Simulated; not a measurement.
Take AgI in the zinc blende structure (space group F-43m, No. 216; a = 6.628 Å) as the base.

(Cell as relaxed with PBE.)

Levels (PAW): PBE (420 eV, no spin-orbit coupling); PBEsol (420 eV, spin-orbit coupling left out).

Each level relaxes its own structure.

| base | PBE | PBEsol |
|---|---|---|
| volume per atom | 36.39 Å³ | 33.54 Å³ |
| lattice parameter a | 6.628 Å | 6.450 Å |
| band gap | 1.34 eV | 1.20 eV |

Now apply this change: holes 5.0×10^21 cm⁻³, on a uniform background at fixed cell.

```tsv
quantity	PBE	PBEsol
gap between the host's bands	1.60 eV	___
shift of the gap caused by the change	+0.26 eV	___
Fermi level relative to the doped band's edge (positive inside the band; to 0.05 eV)	+0.40 eV	___
```

### Question
Given the PBE results, estimate those of PBEsol.

### Answer

- gap between the host's bands, PBEsol: 1.44 eV
- shift of the gap caused by the change, PBEsol: +0.24 eV
- Fermi level relative to the doped band's edge (positive inside the band; to 0.05 eV), PBEsol: +0.45 eV

PBE's gap between the host's bands lies 0.16 eV above PBEsol's. Neither level is exact; PBEsol is the comparison here, not a measurement.

Charged cell with a jellium background: band edges are those of the host's band count, energies are not comparable with the neutral cell, and many-body gap narrowing is missing. Spin-orbit coupling, missing from the scalar runs, can matter with I. No phonon test of stability was made.
